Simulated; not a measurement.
# The (10-11) surface of epsilon TaN in its 1x1 cell (cut with top plane N, bottom plane N), outermost plane spacing 0.55 Å in the ideal cut

All values below come from r2SCAN, at the PBE geometry (plane waves to 500 eV, PAW).

Model: 30-atom slab, N15Ta15, 11.7 Å thick at the start, 8x7x1 mesh, Fermi-Dirac 0.1 eV, dipole correction, single point; on the structure that PBE left under its start's symmetry; no spin, no spin-orbit, no U.

- surface energy (mean of both faces) = 2.59 J/m²
- work function of the top face = 4.04 eV
- cost = very roughly 13 core-minutes
